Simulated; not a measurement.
zinc blende ZnSe, (110) cell, strained to GaAs -1.0% (held in plane at the lattice of GaAs strained by -1 %) (the substrate's cell is 0.1 % off cubic on its mesh, so the two in-plane strains differ): strain -0.75 and -0.85 % in plane, +0.58 % along the normal after relaxing.

```yaml
crystal:
  lattice:
    - [4.02353, 0.00000, 0.00000]
    - [0.00000, 5.68434, 0.00000]
    - [0.00000, 0.00000, 4.07741]
  atoms:
    - { symbol: Zn, position: [0.00000, 0.99889, 0.00000] }
    - { symbol: Se, position: [0.50000, 0.25111, 0.00000] }
    - { symbol: Zn, position: [0.50000, 0.49889, 0.50000] }
    - { symbol: Se, position: [0.00000, 0.75111, 0.50000] }
```

Values marked by level come from PBE (plane waves to 420 eV, PAW); r2SCAN (plane waves to 500 eV, PAW); PBE with spin-orbit coupling (plane waves to 420 eV, PAW); HSE06 (plane waves to 420 eV, PAW). Geometries and values that name no level are of the first. Values not marked SOC have no spin–orbit coupling; PBE gaps are too small against experiment. Its k-point mesh 8×6×8, Fermi–Dirac width 0.01 eV. HSE06 ran on meshes of its own (5×4×5); its edges and gaps are taken over the mesh and over extra points off it, mostly where PBE has its edges.

All levels ran on one geometry.

| level | mesh | gap (eV) | valence edge over the mean potential (eV) | conduction edge (eV) |
|---|---|---|---|---|
| PBE | 8×6×8 | 1.16 | 1.48 | 2.64 |
| r2SCAN | 8×6×8 | 1.73 | 1.17 | 2.90 |
| HSE06 | 5×4×5 | (withheld) | (withheld) | (withheld) |
| PBE+SOC | 8×6×8 | 1.04 | 1.60 | 2.64 |

Complete the blanks.


- HSE06, gap (eV): 2.27
- HSE06, valence edge over the mean potential (eV): 0.84
- HSE06, conduction edge (eV): 3.12
